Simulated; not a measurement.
# rutile SnO₂ (P4_2/mnm) under uniaxial stress along c

Cell and atoms are relaxed with PBEsol to each stress (compression positive); bands and masses by PBE, rigid bands (plane waves, PAW, scalar-relativistic). Strains are changes of length against the unloaded cell.

```xyz
6
Lattice="4.7691 0.0000 0.0000 0.0000 4.7691 0.0000 0.0000 0.0000 3.2120" Properties=species:S:1:pos:R:3 pbc="T T T"
Sn     0.0000     0.0000     0.0000
Sn     2.3846     2.3846     1.6060
O      1.4607     1.4607     0.0000
O      3.3085     3.3085     0.0000
O      3.8452     0.9239     1.6060
O      0.9239     3.8452     1.6060
```

```csv
stress (GPa),strain c (%),strain basal x (%),gap (eV),mₑ* c,mₑ* basal x,mₕ* c,mₕ* basal x
-8.00,2.91,-1.05,0.817,0.169,0.178,1.88,1.51
-4.00,1.39,-0.50,0.920,0.174,0.192,1.95,1.48
-2.00,0.68,-0.25,0.969,0.177,0.198,1.98,1.46
0,0,0,1.017,0.181,0.20,2.0,1.45
2.00,-0.65,0.24,1.062,0.184,0.21,2.1,1.44
4.00,-1.29,0.48,1.106,0.187,0.22,2.1,1.42
8.00,-2.49,0.92,1.192,0.193,0.23,2.2,1.39
```

c is the direction of the load; basal y strains as basal x. Masses are conductivity masses at 300 K in electron masses.

**Question.** From the two loads next to zero, find the Young modulus and the ratio of transverse to axial strain.

**Answer.** Between -2.00 and 2.00 GPa the strain along c changes by -1.33 % and that along basal x by 0.49 %. The modulus is 4.00/0.0133 = 300 GPa and the ratio of the strains 0.37 (PBEsol, atoms relaxed).

**Question.** Is the response still linear at the largest tension?

**Answer.** The modulus predicts 2.66 % at -8.00 GPa; the table has 2.91 %, so the crystal is softer there.

**Question.** How fast does the gap move on either side of zero load?

**Answer.** Under tension, (0.969 − 1.017) eV over -2.00 GPa = 24 meV/GPa, or about -7.1 eV per unit strain; under compression, (1.062 − 1.017) eV over 2.00 GPa = 23 meV/GPa, or about -6.9 eV per unit strain. The two slopes part by 1 meV/GPa; gaps are resolved to about 0.01 eV, which allows 10 meV/GPa, so these rows don't tell them apart.

Masses are those of dilute carriers in rigid bands with one relaxation time, without polarons. Third decimals of gaps are kept for the arithmetic. Spin-orbit coupling is left out; the top of the valence band is a non-degenerate, mostly oxygen 2p state, so it should matter little for the gap. Every relaxation keeps the rutile phase (space group P4_2/mnm under this load), so a transition, a distortion that breaks the symmetry or fracture can't show.
